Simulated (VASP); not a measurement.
# ZnO: energy against the displacement of an atom

ZnO (wurtzite, P6_3mc, 11.424 Å³/atom and stress up to 0.27 GPa in the relaxed cell, c along z) under a displacement u of the O atom at (1.598, 0.923, 1.964) Å, one of 4 in the cell, and of all its periodic images, along (0, 0, 1). LDA in VASP (plane waves, PAW), 600 eV, 12×12×6 Γ-centred mesh, Gaussian smearing 0.05 eV; the cell and the other atoms are held.

Here u stands for displacement and y for E less E0.

```
displacement (Å)  E less E0 (meV/cell)
----------------  --------------------
-0.070                               ?
-0.040                            10.8
-0.020                             2.7
0.000                              0.0
0.020                              2.4
0.040                              9.4
```

Q: Using a parabola, estimate the missing y at u = -0.070 from the other rows, showing the fit.

A: Least squares gives y = 0.02 - 15.5·u + 6304·u². Residuals (row less fit): 0.07, -0.15, -0.02, 0.17, -0.09; standard error 0.18 (degrees of freedom: 2). Twice the quadratic coefficient is the force constant of this zone-centre displacement, 12.6 ± 0.2 eV/Å². At the withheld row, y = 0.02 - 15.5 × (-0.07) + 6304 × (-0.07)² = 31.99 meV/cell. The calculation gives 34.6 meV/cell, 2.61 meV/cell above the prediction (7.5 % of the range of y in the table). The row lies outside the fitted rows, so this is an extrapolation. From the scatter of the fitted rows alone, a prediction at this place has a standard error of 0.57 meV/cell, so the miss is 4.6 times that.

A polynomial of degree 3 through the 6 other runs of the series gives 34.3 there, so most of the miss is curvature that the fit leaves out. Rows are the converged runs of the series near zero and its far end, less any whose ions stayed unrelaxed beside relaxed ones; series whose fitted rows scatter by over a few per cent of the range, as at a crossing or softening among them, aren't shown in this form. Most that stay on the fit to the last digits aren't either.
